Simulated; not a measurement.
Base system: MgO in the rock salt structure (space group Fm-3m, No. 225; a = 4.2537 Å).

(Cell as relaxed with PBE.)

Levels (PAW): PBE (420 eV, spin-orbit coupling left out); PBEsol (420 eV, spin-orbit coupling left out).

Each level relaxes its own structure.

| base | PBE | PBEsol |
|---|---|---|
| volume per atom | 9.62 Å³ | 9.35 Å³ |
| lattice parameter a | 4.254 Å | 4.214 Å |
| band gap | 4.46 eV | 4.62 eV |

It is then changed as follows: hole doping at 7.0×10^21 cm⁻³ (per two-atom primitive cell: 0.135 with PBE, 0.131 with PBEsol), with a uniform compensating background at fixed cell and a 300 K Fermi–Dirac width.

```tsv
quantity	PBE	PBEsol
gap between the host's bands	4.71 eV	4.86 eV
Fermi level relative to the doped band's edge (positive inside the band; to 0.05 eV)	+0.20 eV	+0.25 eV
gap character	direct at Γ	direct at Γ
shift of the gap caused by the change	+0.25 eV	+0.24 eV
```

PBE's gap between the host's bands lies 0.15 eV below PBEsol's; the Fermi level from band edge differs by no more than the precision; the shift of the gap caused by the change differs by no more than the precision; the two agree on the gap character. Neither level is exact; PBEsol is the comparison here, not a measurement.

Carriers are added with a uniform compensating background; total energy and stress of such cells depend on the potential's zero and are not compared; many-body gap narrowing is missing at this level. The runs are not spin-polarised and no symmetry-breaking start was tried, so stability against magnetism or hole localisation is untested.
